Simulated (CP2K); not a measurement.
**Predicting one run from its neighbours: the energy against the vacuum, a (110) slab of CdS (cut from a parent of space group no. 216; 8 atoms in the cell)**

```
CdS
1.0
    5.79090     0.00000     0.00000
    0.00000     4.09478     0.00000
    0.00000     0.00000    36.14209
Cd S
4 4
Direct
  0.00000   0.25000   0.47168
  0.50000   0.75000   0.41503
  0.00000   0.25000   0.58497
  0.50000   0.75000   0.52833
  0.25000   0.25000   0.41503
  0.75000   0.75000   0.47168
  0.25000   0.25000   0.52833
  0.75000   0.75000   0.58497
```

Method of the run: PBE, GPW, DZVP-MOLOPT-SR-GTH basis, GTH-PBE potentials (GTH_POTENTIALS) in CP2K.

Base settings: CUTOFF = 500 Ry; REL_CUTOFF = 40 Ry; SMEAR/METHOD = FERMI_DIRAC; ELECTRONIC_TEMPERATURE = 232.09 K; KPOINTS/SCHEME = MONKHORST-PACK 2 3 1; GAMMA_CENTERED = T; XC_FUNCTIONAL = PBE; Cd/BASIS_SET = DZVP-MOLOPT-SR-GTH-q12; Cd/POTENTIAL = GTH-PBE-q12; S/BASIS_SET = DZVP-MOLOPT-SR-GTH-q6.

The last step of the ladder, which sets the zero, is vacuum between outermost atoms (Å) = 30.0.

The starting cell has typed, rounded lattice constants, without a prior relaxation at this level. The slab is cut from that crystal, and its faces are unrelaxed. Its lattice was rescaled by up to half a per cent. Spin polarisation is off, though cut faces can carry moments; a gap of a slab can lie between surface states. Values carry the incompleteness of an atom-centred basis. Forces in the cell shown exceed 1 eV/Å.

The differences are negative here: closer images bind.

An empirical form: the interaction of two facing surfaces decays exponentially with the gap, by the tails of the wave functions or, on ionic faces, by the in-plane pattern of charges: ln|ΔF| = a + b·d. One k-point is taken across the vacuum.

| vacuum (Å) | size of F less the last step's (meV/atom) | ln of it |
|---|---|---|
| 4.0 | 12.58 | 2.532 |
| 5.0 | ? | ? |
| 6.0 | 1.42 | 0.351 |
| 7.0 | 0.33 | -1.109 |
| 8.0 | 0.12 | -2.120 |

Question: Fit the line to the 4 rows given and predict the withheld one.

Answer: Means: x̄ = 6.2500, ȳ = -0.086500. Σ(x − x̄)(y − ȳ) = -10.33 and Σ(x − x̄)² = 8.750, so b = -1.180 and a = ȳ − b·x̄ = 7.2885; the decay length is 0.85 Å. The largest residual of the fitted rows is 0.14. At x = 5.0 the line gives 1.389, that is 4.01 meV/atom. The run gave 4.19 meV/atom, a miss of 0.18 meV/atom (4 %). The table is a window of a longer ladder. The rows were chosen because the form fits them, the withheld one included, so this shows the method and is no test of the form.

Left out of this page: 7 runs of the series outside the window shown, repeating another row's setting, or not comparable.
